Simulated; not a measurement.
Start from Bi2Te3 in the Bi2Te3 type structure (space group R-3m, No. 166; a = 4.3956 Å, c = 31.3889 Å (hexagonal axes)).

Method: r2SCAN+rVV10/PAW, no spin-orbit coupling, earlier PAW set.

One change was made to it. Results:

| quantity | base | after |
|---|---|---|
| density | 7.60 g/cm³ | 8.50 g/cm³ |
| band gap | 0.68 eV | zero |
| shortest interatomic distance | 3.062 Å | 3.079 Å |
| c/a ratio | 7.141 | 6.065 |

Question: What was done to the base?
A. Te → In
B. Bi → As

Answer: A, Te → In. For comparison, the shortest interatomic distance in the other runs: Te → Sn gives 3.062 Å; Bi → As gives 2.828 Å.

With Bi and Te present, leaving out spin-orbit coupling can change the band edges. No phonon test of stability was made. As relaxed here, In3Bi2 and Sn3Bi2 are hypothetical phases, not in the database extracts checked. Te3As2 in this structure is the known β form of As2Te3.
